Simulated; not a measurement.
Results of PBEsol (PAW) for MoTe2 (P-6m2, No. 187, 9 atoms in the cell; start mp-1025576; a measured phase of this formula has another space group).

Run with plane-wave cutoff 520 eV, 12×12×1 k mesh (along the axes of the cell as run), Fermi–Dirac smearing 0.01 eV, no spin polarisation, scalar-relativistic PAW data made under PBE.

Cell (relaxed at this level):

```yaml
crystal:
  lattice:
    - [3.49299, 0.00000, 0.00000]
    - [-1.74649, 3.02501, 0.00000]
    - [0.00000, 0.00000, 30.68579]
  atoms:
    - { symbol: Te, position: [0.00000, 0.00000, 0.94116] }
    - { symbol: Te, position: [0.00000, 0.00000, 0.05884] }
    - { symbol: Te, position: [0.33333, 0.66667, 0.71333] }
    - { symbol: Te, position: [0.33333, 0.66667, 0.28667] }
    - { symbol: Te, position: [0.33333, 0.66667, 0.16908] }
    - { symbol: Te, position: [0.33333, 0.66667, 0.83092] }
    - { symbol: Mo, position: [0.00000, 0.00000, 0.77205] }
    - { symbol: Mo, position: [0.00000, 0.00000, 0.22795] }
    - { symbol: Mo, position: [0.33333, 0.66667, 0.00000] }
```

**Question.** What does this level give for the band gap and Γ–Γ gap?

**Answer.** 
- band gap = 0.91 eV (on the SCF k mesh)
- Γ–Γ gap = 3.08 eV

Note: the relaxation could not lower the start's symmetry, so the cell can be a saddle point above a distorted one; the cell has widely spaced layers and the level no dispersion term, so their spacing and the moduli can rest on weak binding.

Spin–orbit coupling is not included; with these elements it can move the gap by several tenths of an eV or more.

Computed values are for the static lattice.

Cost on a shared machine: very roughly 5 core-minutes.

A start named mp-… is a Materials Project structure, which need not be a measured phase.
